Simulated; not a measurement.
Substrate model: rutile SnO2(110), 1x3 cell, 3 trilayers, lowest trilayer fixed; cell 6.8 x 9.7 Å; three cation sites carry F and three O sites H, as after HF; about 9 Å thick over the host's atoms, 18 atoms held. Method: PBE-D3(BJ) (plane waves to 420 eV, PAW). k mesh 2 x 2 x 1. The slab states were run without spin polarisation. No spin-orbit coupling. No Hubbard U. A thicker slab, a larger cell or a denser mesh can move such energies by a tenth of an eV or more. Energies are static: no zero-point or thermal part. Each state was relaxed from one prepared geometry.

One TiCl4 a cell is brought to rutile SnO2(110) with three F and three H. Relaxed result near the molecule:

```csv
atom,x (Å),y (Å),z (Å)
F(54),4.013,-0.020,11.062
F(55),4.062,3.224,11.070
F(56),4.020,6.477,11.064
H(57),5.805,0.002,10.910
H(59),5.801,6.456,10.907
Ti(a0),4.201,3.176,14.155
Cl(a1),2.106,3.129,13.539
Cl(a2),4.193,3.149,16.332
Cl(a3),5.278,4.987,13.566
Cl(a4),5.358,1.426,13.529
```

Task: What is the adsorption energy against the free TiCl4 and the slab before, and how much of it is dispersion?

Result: -0.47 eV (negative: bound); the D3 term gives -0.49 eV of it. Its closest contacts to the rest of the cell: Cl(a4)...H(57) 3.01 Å, Cl(a3)...H(59) 3.08 Å, Ti(a0)...F(55) 3.09 Å.
